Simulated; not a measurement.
The parent structure is a 24-atom supercell of NbN in the rock salt structure (space group Fm-3m, No. 225; a = 4.421 Å) at its relaxed geometry.

All numbers come from DFT with PBE, PAW potentials and a 420 eV plane-wave cutoff, no spin-orbit coupling, earlier PAW set.

The change: one Li atom is added midway between two neighbouring N atoms, starting 1.56 Å from the nearest host atom, atoms relaxed at fixed cell, starting from a slightly rattled geometry.

Question: Estimate the effect on the largest displacement of a host atom from its site in the perfect cell and final site of the added atom.

Answer: The largest displacement of a host atom from its site in the perfect cell is 0.37 Å; the final site of the added atom is 4 N at 1.79–1.83 Å (tetrahedral).

In so small a cell the defect repeats every few ångströms: this is an ordered compound, not a dilute defect. All final runs are without spin polarisation. The defect cell is not spin-polarised.
